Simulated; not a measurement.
DyIn₃ (Pm-3m, No. 221; structure not from a measured cell)

Computed with PBEsol (PAW).

Run with plane-wave cutoff 500 eV, 12×12×12 k mesh, Fermi–Dirac smearing 0.1 eV, spin-polarised start, scalar-relativistic PAW data made under PBE.

Cell: relaxed at this level.

For DyIn₃ (Pm-3m, No. 221; structure not from a measured cell), the volume per atom is 23.75 Å³/atom and the magnetic moment (largest site, within a sphere) is 4.66 μB. The equilibrium lattice constant a is 4.563 Å. The band gap comes out as zero (no gap).

Note: the magnetic order was assumed to be ferromagnetic (one Dy per cell), not searched for or taken from measurement; the relaxation could not lower the start's symmetry, so the cell can be a saddle point above a distorted one; the 4f shell is treated without U or exact exchange, so its levels and filling can be wrong.

Moments are spin moments.

Spin–orbit coupling is not included.

Static lattice: no zero-point or thermal effects.
